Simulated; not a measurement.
Cost and result by functional for the adsorption energy of CO on the 1x1 (100) surface of monoclinic ZrO2 (cut with top plane 2 O), one in a 1x1 cell, started at the site 'bridge O-O (span 5.2 Å)', in the program (plane waves, PAW). Single points on the PBE structure, on one kind of machine; costs are rough ratios of the slab run's core time (references not counted) to the cheapest single point. r2SCAN's cost holds its higher cutoff (500 against 420 eV). Differences are taken against HSE06 for comparison alone: no measured value is at hand, so the table doesn't rank accuracy. HSE06 ran on a coarser k-mesh, which lowers its cost and may carry part of its shift.

Host crystal: monoclinic ZrO2, with a band gap (PBE, scalar-relativistic without spin-orbit coupling).

Model: 26-atom slab, 9.4 Å thick at the start under the adsorbate (thin: gaps and levels are the slab's own), 4x4x1 mesh, Fermi-Dirac 0.01 eV, dipole correction, 12 atoms held, the rest relaxed; no symmetry held; no spin, no spin-orbit, no U, no dispersion correction. At the end it is bonded to Zr. In PBE it is, or lies within 0.03 eV of, the lowest of the starts that converged. These notes are the PBE run's. Adsorption energies are against CO(g). A negative adsorption energy means that the adsorbate is more stable on the surface than in its reference.

```tsv
functional	relative cost	adsorption energy (eV)	less HSE06 (eV)
RPBE	1	-0.27	0.18
r2SCAN	2	-0.58	-0.12
HSE06	20	-0.45	0.00
PBE (the relaxed run's value)	–	-0.46	-0.01
```

The values span 0.31 eV, while the single points' costs differ by a factor of roughly 20. Differences are of unrounded values.

The program is an electronic-structure code.
